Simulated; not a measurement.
In a bare Mg wire along [11-20], 19 atoms a period, spin-degenerate bands cross the Fermi level 14 times between Γ and the zone edge.

The numbers are results of PBE (plane waves to 420 eV, PAW), not measurements. Mesh 1×1×20. No spin polarisation. Periodic along z alone, with about 11 Å of vacuum beside it. An idealised model, cut from the bulk lattice and relaxed, its length too (3.08 Å a period, against 3.19 Å in bulk). It keeps the symmetry and the number of atoms a period of its start, so it need not be a minimum against all distortions.

**Question.** What are the conductance and the two-terminal resistance of a perfect, endless piece?

**Answer.** Each crossing on the half of the zone with k > 0 has a partner at −k, so it gives one mode in each direction. Counting spin there are 28 modes, each carrying e²/h = 38.74 μS. G = 28 × 38.74 = 1084.7 μS and R = 1/G = 0.92 kΩ, whatever the length. Scattering by phonons, roughness and contacts can only raise R.
